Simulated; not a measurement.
Results of PBEsol (PAW) for CrF4 (P4₂/mnm, No. 136; start mp-20488).

Settings: plane-wave cutoff 500 eV, 6×6×10 k mesh (along the axes of the cell as run), Fermi–Dirac smearing 0.05 eV, spin-polarised start, scalar-relativistic PAW data made under PBE.

Cell (relaxed at this level):

```yaml
crystal:
  lattice:
    - [8.96796, 0.00000, 0.00000]
    - [0.00000, 8.96796, 0.00000]
    - [0.00000, 0.00000, 3.76669]
  atoms:
    - { symbol: Cr, position: [0.62210, 0.37790, 0.50000] }
    - { symbol: Cr, position: [0.37790, 0.62210, 0.50000] }
    - { symbol: Cr, position: [0.12210, 0.12210, 0.00000] }
    - { symbol: Cr, position: [0.87790, 0.87790, 0.00000] }
    - { symbol: F, position: [0.59144, 0.59144, 0.50000] }
    - { symbol: F, position: [0.40856, 0.40856, 0.50000] }
    - { symbol: F, position: [0.90856, 0.09144, 0.00000] }
    - { symbol: F, position: [0.09144, 0.90856, 0.00000] }
    - { symbol: F, position: [0.88672, 0.88672, 0.50000] }
    - { symbol: F, position: [0.11328, 0.11328, 0.50000] }
    - { symbol: F, position: [0.61328, 0.38672, 0.00000] }
    - { symbol: F, position: [0.38672, 0.61328, 0.00000] }
    - { symbol: F, position: [0.59865, 0.18963, 0.50000] }
    - { symbol: F, position: [0.40135, 0.81037, 0.50000] }
    - { symbol: F, position: [0.31037, 0.09865, 0.00000] }
    - { symbol: F, position: [0.68963, 0.90135, 0.00000] }
    - { symbol: F, position: [0.09865, 0.31037, 0.00000] }
    - { symbol: F, position: [0.90135, 0.68963, 0.00000] }
    - { symbol: F, position: [0.81037, 0.40135, 0.50000] }
    - { symbol: F, position: [0.18963, 0.59865, 0.50000] }
```

**Question.** Give the computed magnetic moment (largest site, within a sphere).

**Answer.** 
- magnetic moment (largest site, within a sphere): 1.47 μB

Note: the magnetic order (ferromagnetic) was assumed, not searched for or taken from measurement; the relaxation could not lower the start's symmetry, so the cell can be a saddle point above a distorted one.

Moments are spin moments. The whole cell of four Cr holds 8.0 μB, part of it outside the spheres.

Static lattice: no zero-point or thermal effects.

A start named mp-… is a Materials Project structure, which can be a computed phase never made.

The program is an electronic-structure code.
